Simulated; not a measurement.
## Input and output of a self-consistent single point for Co (P6_3/mmc, 2 atoms in the cell) (unnamed code)

Method of the run: LDA (PW92), default PAW files made with PBE (plane waves; the unnamed code).

Input as run:

Unnamed-code input:
```yaml
# Co
crystal:
  lattice:
    - [1.261275, -2.184592, 0.000000]
    - [1.261275, 2.184592, 0.000000]
    - [0.000000, 0.000000, 4.090350]
  atoms:
    - { symbol: Co, position: [0.333333, 0.666667, 0.250000], spin: 2.0 }
    - { symbol: Co, position: [0.666667, 0.333333, 0.750000], spin: 2.0 }
basis:
  ecutwfc: 420.0
kpoints:
  mp_grid:
    grid: [15, 15, 8]
hamiltonian:
  xc: lda
  pseudopotentials:
    kind: paw
magnetization:
  spin_polarized: true
scf:
  occupations:
    method: fermi_dirac
    width: 0.1
output:
  forces: true
  eigenvalues: true
  stress: true
```

Output (repeated stretches shortened):

```
WARN the atoms were moved onto the symmetric positions of the space group found under crystal.symmetry.tolerance 1.0e-5 (fractional …
Pseudopotentials: kind: paw
Pseudopotential: Co, paw, valence charge 17
Crystal: 2 atoms, lattice volume = 22.541 Å³
Basis set: ecut = 420 eV, 451 PW (Γ)
Bands: 23, of which v1, the nominal top of the filled ones, is band 17 counted from 1 (16 counted from 0)
Symmetry: 24 space group operations
Space group: P63/mmc (ITA 194), of the structure as read, at distance tolerance 2.8e-5 Å
Magnetic group: BNS 194.263 (UNI 1493), of the structure as read, at distance tolerance 2.8e-5 Å
k-points: 135 of 1800
PAW frozen core: Co, regenerated for the run's functional, and the local potential with it
Initial density: superposition of atomic densities (chi_scale 0.1, normalization cell)
Starting moments: Σ|m| = 4 μB on 2 of 2 sites
Initial wavefunctions: pseudopotential atomic-orbital guess
Eigensolver: davidson
Functional: x = slater, c = lda
SCF iter   1: F=—  HF=-10124.926992 eV  |F-HF|=—  |Δ(HF+E_count)|=         —  Δρ=7.47e-2 (↑7.39e-2 ↓7.47e-2)  dr2=2.68e0  dr2_m=4.20e-2  M=3.367 μB ∫|m|=3.490 μB  β_m=0.30  ethr=3.10e-3  ⟨swp⟩=5.0  Hψ=22811  notcnv=0
Mixer restart at iter 1: flushing history
all-band conjugate gradients solve this SCF's bands
preconditioner: auto → none
SCF iter   2: F=—  HF=-10124.048311 eV  |F-HF|=—  |Δ(HF+E_count)|=   8.79e-1  Δρ=2.54e-2 (↑1.24e-2 ↓2.54e-2)  dr2=1.62e-1  dr2_m=3.20e-2  M=3.416 μB ∫|m|=3.570 μB  β_m=0.34  ethr=3.10e-3  ⟨swp⟩=2.4  Hψ=11921  notcnv=0  defer=28
SCF iter   3: F=—  HF=-10124.542491 eV  |F-HF|=—  |Δ(HF+E_count)|=   4.94e-1  Δρ=1.26e-2 (↑1.26e-2 ↓8.18e-3)  dr2=1.89e-2  dr2_m=1.15e-2  M=3.354 μB ∫|m|=3.537 μB  β_m=0.49  ethr=4.75e-4  ⟨swp⟩=2.2  Hψ=8285  notcnv=0  defer=28
SCF iter   4: F=—  HF=-10125.073101 eV  |F-HF|=—  |Δ(HF+E_count)|=   5.31e-1  Δρ=1.23e-2 (↑1.23e-2 ↓1.13e-2)  dr2=6.36e-2  dr2_m=3.18e-3  M=3.293 μB ∫|m|=3.502 μB  β_m=0.74  ethr=5.55e-5  ⟨swp⟩=2.3  Hψ=11129  notcnv=0  defer=28
SCF iter   5: F=—  HF=-10125.331380 eV  |F-HF|=—  |Δ(HF+E_count)|=   2.58e-1  Δρ=6.22e-3 (↑5.17e-3 ↓6.22e-3)  dr2=1.72e-2  dr2_m=3.59e-4  M=3.247 μB ∫|m|=3.472 μB  β_m=0.87  ethr=5.55e-5  ⟨swp⟩=2.0  Hψ=12732  notcnv=0  defer=28
SCF iter   6: F=—  HF=-10125.352682 eV  |F-HF|=—  |Δ(HF+E_count)|=   2.13e-2  Δρ=1.07e-3 (↑1.07e-3 ↓4.08e-4)  dr2=2.05e-4  dr2_m=3.66e-5  M=3.229 μB ∫|m|=3.459 μB  β_m=0.94  ethr=5.06e-5  ⟨swp⟩=2.2  Hψ=11543  notcnv=0  defer=31
SCF iter   7: F=—  HF=-10125.352830 eV  |F-HF|=—  |Δ(HF+E_count)|=   1.47e-4  Δρ=2.91e-4 (↑2.91e-4 ↓1.66e-4)  dr2=1.54e-6  dr2_m=9.93e-6  M=3.227 μB ∫|m|=3.458 μB  β_m=0.97  ethr=6.03e-7  ⟨swp⟩=1.6  Hψ=6933  notcnv=0  defer=31
SCF iter   8: F=—  HF=-10125.352836 eV  |F-HF|=—  |Δ(HF+E_count)|=   5.83e-6  Δρ=7.47e-5 (↑6.06e-5 ↓7.47e-5)  dr2=3.64e-8  dr2_m=9.38e-7  M=3.227 μB ∫|m|=3.457 μB  β_m=0.98  ethr=4.53e-9  ⟨swp⟩=2.2  Hψ=10068  notcnv=0  defer=31
SCF iter   9: F=—  HF=-10125.352836 eV  |F-HF|=—  |Δ(HF+E_count)|=   6.05e-8  Δρ=7.65e-6 (↑7.03e-6 ↓7.65e-6)  dr2=5.82e-9  dr2_m=6.38e-9  M=3.227 μB ∫|m|=3.457 μB  β_m=0.99  ethr=1.07e-10  ⟨swp⟩=2.3  Hψ=10496  notcnv=0  defer=31
SCF iter  10: F=-10125.352836 eV  HF=-10125.352836 eV  |F-HF|=1.38e-10  |Δ(HF+E_count)|=  5.24e-10  Δρ=1.25e-6 (↑1.25e-6 ↓9.71e-7)  dr2=4.48e-10  dr2_m=3.18e-11  M=3.226 μB ∫|m|=3.457 μB  ethr=1.71e-11  ⟨swp⟩=1.5  Hψ=18730  notcnv=0
SCF 1 converged in 10 iterations: F = -10125.352836 eV  dr2 = 4.48e-10
SCF converged after 10 iterations
Magnetization: 3.2265 μB (18.6132 up, 15.3868 down)
Absolute magnetization: 3.4580 μB (∫|ρ↑−ρ↓|, with the PAW one-centre terms)
Spin contamination: 0.0412 ħ² per cell (⟨S²⟩ above its minimum at these occupations)
Per-site moments (μB) at R_I (Å): [(1.666906605361586, 1.0356811724558277), (1.6669066053615853, 1.0356811724558277)]
Free energy (F): -10125.352836 eV
Harris-Foulkes:  -10125.352836 eV  (|F-HF|=1.38e-10)
Internal energy: -10125.288074 eV  (E = F + TS)
E sigma→0 (E₀):  -10125.320455 eV
Entropy (-TS):   -0.064762 eV (-32.381 meV/atom)
Fermi energy:    17.397737 eV
--- Per-component energies (eV) ---
  E_band       = -520.657730
  E_kinetic    = 905.167743
  E_local      = -5781.918621  (includes V_loc(G=0)·N_el)
  E_nonlocal   = 918.661101
  E_hartree    = 2410.880812
  E_xc         = -314.077260
  E_vxc        = -407.718235  (∫ρ·V_xc dr)
  E_paw        = -2904.147358  (= ΣΔE_a)
  E_vpaw       = -976.613295  (= ΣTr[D̂ρ^β])
  E_aug_tail   = 0.000065  (compensation charges beyond the density's cutoff)
  E_ewald      = -5360.691058
  E_core_change = 0.836501  (= ΣΔE_core)
  E_smearing   = -0.064762  (= −TS)
  E_closure    = 0.000000  (closes the sum)
  Σ components = -10125.352836   (vs F -10125.352836, Δ=0.00e0)
--- Forces (eV/Å), atoms counted from 1 ---
  atom   1  Co    -0.00000000    -0.00000000     0.00000000
  atom   2  Co     0.00000000     0.00000000    -0.00000000
  max |Σ_I F_I| component: 1.39e-17 eV/Å
--- Stress (GPa, compression-positive) ---
      -23.708233      -0.000000      -0.000000
       -0.000000     -23.708233      -0.000000
       -0.000000      -0.000000     -24.499028
  P = ⅓ Tr σ = -23.9718 GPa (-239.718 kbar)
  The stress holds the Pulay correction. Without it, at fixed plane waves, as pw.x and ABINIT print it: P = -24.2648 GPa
--- Band table (eV; the first three rows and the last of 270) ---
  k-point 0 ↑: bands = ["-77.7506", "-77.7011", "-41.5340", "-41.2803", "-41.2803", "-41.2394", "-41.2375", "-41.2375", "8.5769", "12.4185", "14.9006", "14.9413", "14.9413", "15.2385", "15.2385", "15.5874", "15.5874", "16.6445", "16.6445", [...]
  k-point 1 ↑: bands = ["-77.7487", "-77.7030", "-41.5229", "-41.2787", "-41.2787", "-41.2508", "-41.2392", "-41.2392", "8.7298", "12.3765", "14.8619", "14.9023", "14.9023", "15.1982", "15.1982", "15.6797", "15.6797", "16.6160", "16.6358", [...]
  k-point 2 ↑: bands = ["-77.7433", "-77.7084", "-41.4914", "-41.2831", "-41.2740", "-41.2740", "-41.2438", "-41.2438", "9.1783", "12.1735", "14.7592", "14.8447", "14.8447", "15.0965", "15.0965", "15.5515", "15.8888", "15.8888", "16.5964", [...]
  k-point 134 ↓: bands = ["-75.7306", "-75.7306", "-39.5831", "-39.5831", "-39.5181", "-39.5181", "-39.3899", "-39.3899", "14.9725", "14.9725", "14.9936", "14.9936", "15.7698", "15.7698", "17.2226", "17.2226", "18.4328", "18.4328", "23.5785", [...]
```

The run converged in 10 iterations.

The starting cell has typed, rounded lattice constants, without a prior relaxation at this level. Its lattice was rescaled by up to half a per cent. The magnetic order is the one reached from the typed start; others were not searched systematically. With a pressure of about -24 GPa the cell is away from its equilibrium volume at this level. The unnamed code's pressure includes its estimate of the finite-basis (Pulay) stress.
